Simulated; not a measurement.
Faces of diamond in 1x1 cells, as slabs relaxed from ideal cuts; for each face the lowest of the symmetric, stoichiometric cuts that were computed. All runs are non-magnetic, though dangling bonds on such faces may carry moments. Ionisation potentials run from the bulk valence band maximum to the vacuum level and leave out surface states in the gap. Real faces may reconstruct in larger cells. No spin-orbit coupling, no Hubbard U.

Level of theory: PBE (plane waves to 420 eV, PAW).

```json
[
 {"face": "(100)", "cell area (Å²)": "6.38", "outermost plane spacing of the ideal cut (Å)": "0.89", "γ unrelaxed (J/m²)": "8.77", "γ relaxed (J/m²)": "8.46", "ionisation potential, top face (eV)": "7.78"},
 {"face": "(110)", "cell area (Å²)": "9.02", "outermost plane spacing of the ideal cut (Å)": "1.26", "γ unrelaxed (J/m²)": "6.77", "γ relaxed (J/m²)": "5.16", "ionisation potential, top face (eV)": "?"},
 {"face": "(111)", "cell area (Å²)": "5.52", "outermost plane spacing of the ideal cut (Å)": "0.52", "γ unrelaxed (J/m²)": "7.20", "γ relaxed (J/m²)": "5.67", "ionisation potential, top face (eV)": "6.81"},
 {"face": "(210)", "cell area (Å²)": "14.26", "outermost plane spacing of the ideal cut (Å)": "0.40", "γ unrelaxed (J/m²)": "7.45", "γ relaxed (J/m²)": "5.70", "ionisation potential, top face (eV)": "6.28"},
 {"face": "(211)", "cell area (Å²)": "15.62", "outermost plane spacing of the ideal cut (Å)": "0.73", "γ unrelaxed (J/m²)": "7.48", "γ relaxed (J/m²)": "?", "ionisation potential, top face (eV)": "6.74"},
 {"face": "(221) (4 C–C bonds broke)", "cell area (Å²)": "19.13", "outermost plane spacing of the ideal cut (Å)": "0.30", "γ unrelaxed (J/m²)": "7.21", "γ relaxed (J/m²)": "4.66", "ionisation potential, top face (eV)": "5.96"},
 {"face": "(310)", "cell area (Å²)": "20.17", "outermost plane spacing of the ideal cut (Å)": "0.56", "γ unrelaxed (J/m²)": "7.97", "γ relaxed (J/m²)": "6.89", "ionisation potential, top face (eV)": "6.93"},
 {"face": "(311)", "cell area (Å²)": "10.58", "outermost plane spacing of the ideal cut (Å)": "0.81", "γ unrelaxed (J/m²)": "8.38", "γ relaxed (J/m²)": "6.78", "ionisation potential, top face (eV)": "6.30"},
 {"face": "(320)", "cell area (Å²)": "23.00", "outermost plane spacing of the ideal cut (Å)": "0.25", "γ unrelaxed (J/m²)": "7.34", "γ relaxed (J/m²)": "5.58", "ionisation potential, top face (eV)": "6.20"},
 {"face": "(321) (2 C–C bonds broke)", "cell area (Å²)": "23.86", "outermost plane spacing of the ideal cut (Å)": "0.48", "γ unrelaxed (J/m²)": "7.32", "γ relaxed (J/m²)": "5.49", "ionisation potential, top face (eV)": "5.63"},
 {"face": "(331) (2 C–C bonds broke)", "cell area (Å²)": "13.90", "outermost plane spacing of the ideal cut (Å)": "0.20", "γ unrelaxed (J/m²)": "7.08", "γ relaxed (J/m²)": "4.74", "ionisation potential, top face (eV)": "?"},
 {"face": "(332) (4 C–C bonds broke)", "cell area (Å²)": "29.92", "outermost plane spacing of the ideal cut (Å)": "0.38", "γ unrelaxed (J/m²)": "8.23", "γ relaxed (J/m²)": "6.55", "ionisation potential, top face (eV)": "?"}
]
```

What belongs in the gaps?


- (110), ionisation potential, top face (eV): 6.23
- (211), γ relaxed (J/m²): 5.98
- (331) (2 C–C bonds broke), ionisation potential, top face (eV): 6.13
- (332) (4 C–C bonds broke), ionisation potential, top face (eV): 6.90
